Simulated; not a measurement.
Consider SnS2 in the CdI2 type structure (space group P-3m1, No. 164; a = 3.669 Å, c = 5.806 Å; layered, stacked along the Cartesian z axis). Axes: x lies along a and z along c of the hexagonal cell.

Method: DFT with PBE-D3(BJ), PAW potentials and a 420 eV plane-wave cutoff, scalar-relativistic without spin-orbit coupling.

Now apply this change: uniaxial strain ε_xx = +4.16 %, all other strain components held at zero; the atoms relax in the strained cell.

Problem. Predict the stress tensor and what it implies for the stiffness.

Solution. Stress of the strained cell less that of the base (GPa, compression positive):
```
  -4.46    0.00    0.00
   0.00   -1.30    0.02
   0.00    0.02   -0.52
```

Then −Δσ_ii/ε with ε = 0.0416 gives secant stiffness values (nonlinear terms included at this strain): C11 ≈ 107 GPa, C12 ≈ 31 GPa and C13 ≈ 12 GPa.

As a check, the harmonic strain energy −½ V₀ Δσ:ε is 13 meV/atom; the computed energy rise is 14 meV/atom.

Stability against distortions was not tested.
